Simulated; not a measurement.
Unnamed-code run on Tc₃Sn (P-6m2, 4 atoms in the cell): self-consistent single point.

Method: LDA (PW92), PAW files (plane waves; the unnamed code).

```
CELL_PARAMETERS angstrom
      2.88246     0.00000     0.00000
     -1.44123     2.49629     0.00000
      0.00000     0.00000     8.45992
ATOMIC_POSITIONS crystal
  Tc 0.00000 0.00000 0.50000
  Tc 0.33333 0.66667 0.26178
  Tc 0.33333 0.66667 0.73822
  Sn 0.00000 0.00000 0.00000
```

Reference input (self-consistent single point, DFT, PBEsol, plane waves, PAW files): kpoints.mp_grid.grid = 12 12 4; hamiltonian.xc = pbesol; hamiltonian.pseudopotentials = {kind: paw} (the program's default PAW files); scf.occupations.method = fermi_dirac; scf.occupations.width = 0.05 eV. This run's input differs from it in these lines:

Unnamed-code input:
```diff
@@ -13,3 +13,3 @@
 hamiltonian:
-  xc: pbesol
+  xc: lda
   pseudopotentials: { paw: { folder: ./paw }, kind: paw }
```

Output, abridged:

```
SCF iter   1: F=—  HF=-21725.130091 eV  |F-HF|=—  |Δ(HF+E_count)|=         —  Δρ=5.71e-2  dr2=1.88e1  ethr=3.10e-3  ⟨swp⟩=6.3  Hψ=7350  notcnv=0
all-band conjugate gradients solve this SCF's bands
preconditioner: auto → Kerker (q_TF=auto, 2.714 Å⁻¹)
SCF iter   2: F=—  HF=-21723.886234 eV  |F-HF|=—  |Δ(HF+E_count)|=    1.24e0  Δρ=3.80e-2  dr2=9.64e0  ethr=3.10e-3  ⟨swp⟩=2.2  Hψ=3015  notcnv=0  defer=37
   [... lines left out ...]
SCF iter   5: F=—  HF=-21722.677127 eV  |F-HF|=—  |Δ(HF+E_count)|=   2.17e-3  Δρ=6.05e-4  dr2=9.70e-4  ethr=1.66e-5  ⟨swp⟩=2.0  Hψ=2480  notcnv=0  defer=27
SCF iter   6: F=—  HF=-21722.677017 eV  |F-HF|=—  |Δ(HF+E_count)|=   1.10e-4  Δρ=1.63e-4  dr2=2.39e-5  ethr=1.64e-6  ⟨swp⟩=2.0  Hψ=2563  notcnv=0  defer=27
SCF iter   7: F=—  HF=-21722.677007 eV  |F-HF|=—  |Δ(HF+E_count)|=   9.89e-6  Δρ=3.12e-5  dr2=7.56e-7  ethr=4.05e-8  ⟨swp⟩=2.0  Hψ=2633  notcnv=0  defer=27
SCF iter   8: F=-21722.677007 eV  HF=-21722.677007 eV  |F-HF|=1.72e-8  |Δ(HF+E_count)|=   1.93e-7  Δρ=5.41e-6  dr2=2.47e-8  ethr=1.69e-10  ⟨swp⟩=8.4  Hψ=9377  notcnv=0
SCF 1 converged in 8 iterations: F = -21722.677007 eV  dr2 = 2.47e-8
Free energy (F): -21722.677007 eV
Internal energy: -21722.641837 eV  (E = F + TS)
E sigma→0 (E₀):  -21722.659422 eV
Entropy (-TS):   -0.035170 eV (-8.792 meV/atom)
Fermi energy:    20.980457 eV
--- Forces (eV/Å), atoms counted from 1 ---
  atom   1  Tc    -0.00000000    -0.00000000     0.00000000
  atom   2  Tc    -0.00000000    -0.00000000    -0.09221802
  atom   3  Tc    -0.00000000    -0.00000000     0.09221802
  atom   4  Sn     0.00000000     0.00000000     0.00000000
--- Stress (GPa, compression-positive) ---
        0.095796      -0.000000      -0.000000
       -0.000000       0.095796       0.000000
       -0.000000       0.000000       0.139701
  P = ⅓ Tr σ = 0.1104 GPa (1.104 kbar)
  The stress holds the Pulay correction. Without it, at fixed plane waves, as pw.x and ABINIT print it: P = 0.0515 GPa
```

The run converged in 8 iterations. Against the reference run the pressure goes from 4.96 to 0.11 GPa and the largest force goes from 0.153 to 0.092 eV/Å.

The starting cell comes from a database of computed structures (which also holds hypothetical and non-ambient phases and stackings), without a prior relaxation at this level. Its lattice was rescaled by a random factor within 2.5 % of one. Spin polarisation is off. The unnamed code's pressure includes its estimate of the finite-basis (Pulay) stress.
